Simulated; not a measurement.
Input and output of a self-consistent single point for LaGa3Pd2 (P6/mmm, 6 atoms in the cell) (unnamed code).

Method of the run: PBEsol with spin-orbit coupling, PAW files made with PBE (plane waves; the unnamed code).

```xyz
6
Lattice="5.4437 0.0000 0.0000 -2.7218 4.7144 0.0000 0.0000 0.0000 4.2902" Properties=species:S:1:pos:R:3 pbc="T T T"
La     0.0000     0.0000     0.0000
Ga     2.7218     0.0000     2.1451
Ga     1.3609     2.3572     2.1451
Ga    -1.3609     2.3572     2.1451
Pd     2.7218     1.5715     0.0000
Pd     0.0000     3.1429     0.0000
```

Reference input (self-consistent single point, DFT, PBEsol, plane waves, PAW files made with PBE): basis.ecutwfc = 420 eV; kpoints.mp_grid.grid = 6 6 7; hamiltonian.xc = pbesol; hamiltonian.pseudopotentials = {kind: paw} (the program's default PAW files); scf.occupations.method = gaussian; scf.occupations.width = 0.05 eV. This run's input differs from it in these lines:

Unnamed-code input:
```diff
@@ -18,3 +18,6 @@
   xc: pbesol
-  pseudopotentials: { paw: { folder: ./paw }, kind: paw }
+  pseudopotentials: { paw: { folder: ./paw }, kind: paw_fr }
+magnetization:
+  noncollinear: true
+  spin_orbit: true
 scf:
```

Output (repeated stretches shortened):

```
SCF iter   1: F=—  HF=-31260.131667 eV  |F-HF|=—  |Δ(HF+E_count)|=         —  Δρ=8.59e-1  dr2=1.52e3  dr2_m=0.00e0 (ungated)  ethr=3.10e-3  |M|=0.00e0 ∫|m|=0.00e0 μB  |m|>n=0.0e0 m-floor=0.0e0 τ_xc=0.0e0  β_m=0.30  ⟨swp⟩=6.1  Hψ=6110  notcnv=0  defer=12
all-band conjugate gradients solve this SCF's bands
preconditioner: auto → Kerker (q_TF=auto, 2.618 Å⁻¹)
spin=Noncollinear: Kerker preconditioning applied to the charge; magnetization (m_x, m_y, m_z) channels mix plain (no charge-response kernel on spin).
   [... lines left out ...]
SCF iter  12: F=—  HF=-31218.719797 eV  |F-HF|=—  |Δ(HF+E_count)|=   4.55e-5  Δρ=1.95e-5  dr2=7.89e-7  dr2_m=0.00e0 (ungated)  ethr=5.71e-9  |M|=0.00e0 ∫|m|=0.00e0 μB  |m|>n=0.0e0 m-floor=0.0e0 τ_xc=0.0e0  β_m=0.99  ⟨swp⟩=2.0  Hψ=2350  notcnv=0  defer=344
SCF iter  13: F=-31218.719797 eV  HF=-31218.719797 eV  |F-HF|=3.69e-8  |Δ(HF+E_count)|=   1.04e-7  Δρ=5.13e-6  dr2=4.04e-8  dr2_m=0.00e0 (ungated)  ethr=1.16e-10  |M|=0.00e0 ∫|m|=0.00e0 μB  |m|>n=0.0e0 m-floor=0.0e0 τ_xc=0.0e0  ⟨swp⟩=11.5  Hψ=8825  notcnv=0
SCF 1 converged in 13 iterations: F = -31218.719797 eV  dr2 = 4.04e-8
Magnetization: |M| = 0.0000 μB,  M = (+0.0000, +0.0000, +0.0000) μB
Absolute magnetization: 0.0000 μB (∫|m|)
  site 0: m = (+0.0000, +0.0000, +0.0000) μB, |m| = 0.0000 μB  (R = 1.30 Å)
  site 1: m = (+0.0000, +0.0000, +0.0000) μB, |m| = 0.0000 μB  (R = 1.10 Å)
  site 2: m = (+0.0000, +0.0000, +0.0000) μB, |m| = 0.0000 μB  (R = 1.10 Å)
  site 3: m = (+0.0000, +0.0000, +0.0000) μB, |m| = 0.0000 μB  (R = 1.10 Å)
  site 4: m = (+0.0000, +0.0000, +0.0000) μB, |m| = 0.0000 μB  (R = 1.10 Å)
  site 5: m = (+0.0000, +0.0000, +0.0000) μB, |m| = 0.0000 μB  (R = 1.10 Å)
Free energy (F): -31218.719797 eV
Internal energy: -31218.719255 eV  (E = F + TS)
E sigma→0 (E₀):  -31218.719526 eV
Entropy (-TS):   -0.000542 eV (-0.090 meV/atom)
Fermi energy:    14.113325 eV
   [... lines left out ...]
  atom   1  La     0.00000000     0.00000000     0.00000000
   [... zero for the other atoms too ...]
--- Stress (GPa, compression-positive) ---
       -2.888265      -0.000000       0.000000
        0.000000      -2.888265       0.000000
        0.000000       0.000000      -2.269413
  P = ⅓ Tr σ = -2.6820 GPa (-26.820 kbar)
  The stress holds the Pulay correction. Without it, at fixed plane waves, as pw.x and ABINIT print it: P = -2.7592 GPa
```

The run converged in 13 iterations. Against the reference run the pressure hardly changes (-2.65 to -2.68 GPa).

The starting cell comes from a database of computed structures (which also holds hypothetical and non-ambient phases and stackings), without a prior relaxation at this level. The unnamed code's pressure includes its estimate of the finite-basis (Pulay) stress.

Cost on one core of a shared machine: roughly 90 s.
